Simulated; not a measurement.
A computed series for PbTe: thickness series

Take PbTe in the rock salt structure (space group Fm-3m, No. 225; a = 6.5694 Å) as the base. Axes: x, y, z lie along the cube axes.

Free-standing slabs (2 atom(s) a layer) normal to the z axis with 15 Å of vacuum; in-plane cell held at bulk.

Calculations: PBE (PAW; 420 eV plane waves; no spin-orbit coupling), earlier PAW set.

Notes on the quantities. excess energy per area of both faces: slab less bulk energy over the cell's area: twice a surface energy.

| case | band gap | thickness between the outermost nuclei | gap character | excess energy per area of both faces | shortest interatomic distance |
|---|---|---|---|---|---|
| base | 0.83 eV | – | – | – | 3.285 Å |
| 1 layer | 0.50 eV | – | direct at X | – | 3.285 Å |
| 2 layers | ___ | 3.36 Å | direct at k = (0, 0.429, 0) in the run's primitive reciprocal basis | 0.22 J/m² | 3.032 Å |
| 3 layers | 0.90 eV | 6.50 Å | direct at X | 0.39 J/m² | 3.128 Å |
| 4 layers | 1.19 eV | 9.97 Å | direct at k = (0, 0.429, 0) in the run's primitive reciprocal basis | 0.28 J/m² | ___ |
| 5 layers | 0.91 eV | 13.13 Å | direct at X | 0.34 J/m² | 3.089 Å |
| 6 layers | 1.09 eV | 16.52 Å | indirect, k = (0, 0.429, 0) in the run's primitive reciprocal basis → X | 0.30 J/m² | 3.077 Å |
| 7 layers | 0.90 eV | 19.74 Å | direct at X | 0.32 J/m² | 3.084 Å |

Problem. Some entries are withheld; estimate them.

Solution. 
- 2 layers, band gap: 1.28 eV
- 4 layers, shortest interatomic distance: 3.068 Å

Slab and bulk use different k-meshes, which limits the precision of the excess energy. With Pb and Te present, leaving out spin-orbit coupling can change the band edges. No phonon test of stability was made. Labels are those of the standard path for the cell's own space group.
